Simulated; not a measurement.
Cell and atoms of amorphous Ta$_{28}$B$_{8}$N$_{14}$:

```yaml
crystal:
  lattice:
    - [8.65400, 0.00000, 0.00000]
    - [0.00000, 8.65400, 0.00000]
    - [0.00000, 0.00000, 8.65400]
  atoms:
    - { symbol: Ta, position: [0.92719, 0.58287, 0.43277] }
    - { symbol: Ta, position: [0.55927, 0.00147, 0.83249] }
    - { symbol: Ta, position: [0.82038, 0.93011, 0.29603] }
    - { symbol: Ta, position: [0.77687, 0.57266, 0.76941] }
    - { symbol: Ta, position: [0.26239, 0.64558, 0.31562] }
    - { symbol: Ta, position: [0.88190, 0.15015, 0.05311] }
    - { symbol: Ta, position: [0.95626, 0.68104, 0.08097] }
    - { symbol: Ta, position: [0.24954, 0.17101, 0.91741] }
    - { symbol: Ta, position: [0.31350, 0.30390, 0.39273] }
    - { symbol: Ta, position: [0.93816, 0.24262, 0.40339] }
    - { symbol: Ta, position: [0.51274, 0.84324, 0.37808] }
    - { symbol: Ta, position: [0.50045, 0.08506, 0.15430] }
    - { symbol: Ta, position: [0.63387, 0.14734, 0.50859] }
    - { symbol: Ta, position: [0.09121, 0.38563, 0.13819] }
    - { symbol: Ta, position: [0.74251, 0.43844, 0.15713] }
    - { symbol: Ta, position: [0.40817, 0.37267, 0.71482] }
    - { symbol: Ta, position: [0.14957, 0.02147, 0.20939] }
    - { symbol: Ta, position: [0.54371, 0.74290, 0.03259] }
    - { symbol: Ta, position: [0.96180, 0.21414, 0.72934] }
    - { symbol: Ta, position: [0.05195, 0.87621, 0.52077] }
    - { symbol: Ta, position: [0.30813, 0.03871, 0.61013] }
    - { symbol: Ta, position: [0.42142, 0.42015, 0.08401] }
    - { symbol: Ta, position: [0.24754, 0.85061, 0.93799] }
    - { symbol: Ta, position: [0.11383, 0.53482, 0.80963] }
    - { symbol: Ta, position: [0.60507, 0.50440, 0.46060] }
    - { symbol: Ta, position: [0.44056, 0.71652, 0.67662] }
    - { symbol: Ta, position: [0.66322, 0.29614, 0.86757] }
    - { symbol: Ta, position: [0.89913, 0.86854, 0.82755] }
    - { symbol: B, position: [0.21741, 0.59944, 0.04491] }
    - { symbol: B, position: [0.53410, 0.60504, 0.23961] }
    - { symbol: B, position: [0.72047, 0.68427, 0.26468] }
    - { symbol: B, position: [0.72401, 0.18556, 0.26002] }
    - { symbol: B, position: [0.78695, 0.36511, 0.59548] }
    - { symbol: B, position: [0.56542, 0.30044, 0.29674] }
    - { symbol: B, position: [0.35560, 0.59677, 0.89191] }
    - { symbol: B, position: [0.91048, 0.40907, 0.93935] }
    - { symbol: N, position: [0.10649, 0.43518, 0.37742] }
    - { symbol: N, position: [0.36854, 0.51195, 0.51894] }
    - { symbol: N, position: [0.11023, 0.99115, 0.76261] }
    - { symbol: N, position: [0.86120, 0.02998, 0.52345] }
    - { symbol: N, position: [0.78699, 0.07750, 0.83962] }
    - { symbol: N, position: [0.29357, 0.82038, 0.49864] }
    - { symbol: N, position: [0.53401, 0.94668, 0.60048] }
    - { symbol: N, position: [0.17698, 0.31058, 0.71932] }
    - { symbol: N, position: [0.96185, 0.68729, 0.65626] }
    - { symbol: N, position: [0.15898, 0.11262, 0.43337] }
    - { symbol: N, position: [0.35674, 0.86958, 0.17942] }
    - { symbol: N, position: [0.95745, 0.92353, 0.08045] }
    - { symbol: N, position: [0.65467, 0.77273, 0.81041] }
    - { symbol: N, position: [0.28556, 0.22190, 0.15305] }
```

All values below come from PBE, scalar-relativistic without spin-orbit coupling (plane waves to 420 eV, PAW). Neutral PBE cell, which sets geometry, pressure and energy: sampling: a 2×2×2 Γ-centred mesh; Fermi-Dirac width 0.1 eV; no spin polarisation. The usual formal charges leave 122 electrons over, so the level spacing at the Fermi energy parts defect or band states and needn't be the band gap.

It comes from a melt-quench run on a machine-learned potential (CHGNet), relaxed afterwards by DFT. N atoms were pushed apart during the dynamics, to hinder bonds among them. The hot cell started wider than the set density and was brought back towards it in steps. It is the lowest in DFT energy of 2 quenches. It is a model cell: composition and starting density were chosen by hand, and all elements were melted together. No dispersion term was used. Cooling ran many orders faster than in experiment, which tends to leave more defects and strain. A cell of this size samples the disorder only roughly. The volume was free in the relaxation, at fixed shape.

Task: Give the pressure and the spacing of the highest filled and lowest empty levels.

Result: 
```yaml
Pressure on a 2×2×2 Γ-centred mesh: 0.8 kbar
Largest force and stress component on that mesh (the relaxation ran on one k-point at (1/4, 1/4, 1/4)): 0.37 eV/Å and 4.9 GPa
Level spacing at the Fermi energy on a 2×2×2 Γ-centred mesh (PBE): within the smearing (under twice its width)
```

Neighbours within Ta-Ta 3.12 Å, Ta-B 2.49 Å, Ta-N 2.62 Å, B-B 1.97 Å, B-N 1.86 Å, N-N 1.70 Å count as bonded. Two cations that share two anions don't count as bonded, nor two that share one unless they lie closer than Ta-Ta 3.04 Å, Ta-B 2.42 Å, B-B 1.80 Å.
